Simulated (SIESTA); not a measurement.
**Several settings converged on LuH2 (I4mm, 3 atoms in the cell)**

```
CELL_PARAMETERS angstrom
      0.00000     2.50208     2.50208
      2.50208     0.00000     2.50208
      2.50208     2.50208     0.00000
ATOMIC_POSITIONS crystal
  Lu 0.00999 0.00999 0.99001
  H  0.25000 0.25000 0.25000
  H  0.75000 0.75000 0.75000
```

Base method: SIESTA with GGA PBEsol, numerical atomic orbitals DZP, PseudoDojo PBEsol standard norm-conserving potentials (rewritten from UPF to PSML).

Base settings: XC.functional = GGA; XC.authors = PBEsol; potentials = PseudoDojo PBEsol standard; PAO.BasisSize = DZP; PAO.EnergyShift = 0.01 Ry; MeshCutoff = 300 Ry; kgrid.MonkhorstPack = 4 4 4; OccupationFunction = MP; OccupationMPOrder = 0; ElectronicTemperature = 100 meV.

Core times come from one kind of shared machine, to one figure; runs under 30 s give none.

**The cutoff of the real-space grid**

The second cell is the first with its lattice scaled by 0.98.

The k-mesh stays at the base's, so the ladder's end is converged at best in this setting alone.

Only quantities that move along the ladder and can be compared are tabulated.

| MeshCutoff | free energy less the last step's (meV/atom) | energy of the compressed cell less the first (meV/atom) | pressure (GPa) | largest difference of a force vector from the last step's (eV/Å) |
|---|---|---|---|---|
| 180 Ry (191 Ry used) | -40.98 | -13.73 | -6.57 | 0.069 |
| 270 Ry (298 Ry used) | -12.25 | -16.94 | -7.05 | 0.004 |
| 330 Ry (339 Ry used) | -8.46 | -17.26 | -7.17 | 0.015 |
| 405 Ry (429 Ry used) | -3.98 | -17.82 | -7.27 | 0.020 |
| 525 Ry (530 Ry used) | -1.82 | -17.99 | -7.16 | 0.008 |
| 720 Ry (763 Ry used) | 0.00 | -18.13 | -7.55 | 0.000 |

Coarsest MeshCutoff that holds the energy of the compressed cell less the first within 2 meV/atom of the last step, with all finer ones: 270 Ry (298 Ry used); the step before is off by 4.4 meV/atom.

Coarsest MeshCutoff that holds the pressure within 0.2 GPa: not settled: the last two steps still differ by 0.39 GPa, over half the tolerance, so the ladder does not show it.

State of the free energy at the end of the ladder: still drifting one way, by 4.0 meV/atom over the last two steps, so the last step is no safe reference.

**The setting basis size**

Level: DFT, GGA PBEsol, numerical atomic orbitals from SZ to TZP, PseudoDojo PBEsol standard norm-conserving potentials (rewritten from UPF to PSML).

Moved along: PAO.BasisSize.

The second cell is the first with its lattice scaled by 0.98.

The mesh stays at the base's, so the ladder's end is converged at best in this setting alone.

The sets are ordered by size and need not be nested.

Only quantities that move along the ladder and can be compared are tabulated.

```tsv
basis (functions)	energy of the compressed cell less the first (meV/atom)	pressure (GPa)	largest difference of a force vector from the last step's (eV/Å)
SZ (19)	-1.02	-2.63	0.050
SZP (28)	-8.04	-3.86	0.068
DZ (34)	-10.03	-4.51	0.026
DZP (43)	-20.73	-7.17	0.045
TZP (58)	-26.56	-8.23	0.000
```

Coarsest basis (functions) that holds the pressure within 0.5 GPa: not settled: the last two steps still differ by 1.1 GPa, over half the tolerance, so the ladder does not show it.

Coarsest basis (functions) that holds the forces within 0.02 eV/Å: not settled: the last two steps still differ by 0.045 eV/Å, over half the tolerance, so the ladder does not show it.

Coarsest basis (functions) that holds the energy of the compressed cell less the first within 2 meV/atom: not settled: the last two steps still differ by 5.8 meV/atom, over half the tolerance, so the ladder does not show it.

**The relaxed cell against the cutoff**

On LuH2 (Fm-3m, 3 atoms in the cell): atoms on their sites.

In this ladder: MD.TypeOfRun = Broyden; MD.Steps = 40; MD.MaxForceTol = 0.02 eV/Ang; MD.VariableCell = true; MD.MaxStressTol = 0.05 GPa.

The k-mesh stays at the base's, so the ladder's end is converged at best in this setting alone.

Only quantities that move along the ladder and can be compared are tabulated.

```tsv
MeshCutoff	relaxed volume (Å³/atom)	relaxation steps	core time / last (rough)
180 Ry (197 Ry used)	9.787	20	0.5
300 Ry (313 Ry used)	9.674	12	0.5
450 Ry (451 Ry used)	9.688	10	0.6
600 Ry (803 Ry used)	9.671	13	1
```

Coarsest MeshCutoff that holds the relaxed volume within 0.048 Å³/atom of the last step, with all finer ones: 300 Ry (313 Ry used); the step before is off by 0.12 Å³/atom.

At the lowest cutoff the cell relaxes to a volume 1.2 % larger than at the highest.

On the base run: the starting cell comes from a database of computed structures (which also holds hypothetical and non-ambient phases and stackings), without a prior relaxation at this level. Its lattice was rescaled by up to half a per cent. One atom was moved a little off its site on purpose. Values carry the incompleteness of an atom-centred basis. Without a gap this k-mesh is coarse (it stands for a supercell whose shortest vector is 14 Å).

Left out of this page: 1 run of the series failed or unconverged; 2 runs of the series unsound by tests on forces, stress, charge or solver warnings; 12 runs of the series outside the window shown, repeating another row's setting, or not comparable.
